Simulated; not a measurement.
**SnTe under a change: biaxial strain +2.08 %, plane normal [111], relaxed out of plane**

Take SnTe in the rock salt structure (space group Fm-3m, No. 225; a = 6.2348 Å) as the base. Axes: x, y, z lie along the cube axes.

Modification: tensile biaxial strain of 2.08 % in the plane normal to [111], as in epitaxy on a mismatched substrate; the out-of-plane cell vector and the atoms relax.

Method: LDA/PAW, scalar-relativistic without spin-orbit coupling. k-mesh 9×9×9 (Γ-centred); smearing 0.05 eV (Fermi–Dirac).

```tsv
quantity	base	changed	shift
volume per atom	30.30 Å³	30.89 Å³	+0.59 Å³
space group	Fm-3m (No. 225)	R-3m (No. 166)	–
shortest interatomic distance	3.117 Å	3.139 Å	+0.0214 Å
energy relative to the base (free energy F)	0 meV/atom	+5.8 meV/atom	+5.8 meV/atom
band gap (base: only an upper bound from the k-points sampled; its bands look inverted near L and may cross between them, so the base may be gapless too and no closing by strain is shown)	at most 0.16 eV	zero	–
out-of-plane strain (rough)	–	-2.16 %	–
```

The mesh was chosen for an insulator and is coarse for the gapless case. Without a gap, meshes like the base's 9×9×9 leave anisotropic stresses uncertain by several tenths of a GPa, and small strain energies with them. With Te present, leaving out spin-orbit coupling can change the band edges. Whether these cells are dynamically stable was not tested. The final runs are not spin-polarised. The zero or small gap of SnTe can change with the level of theory.
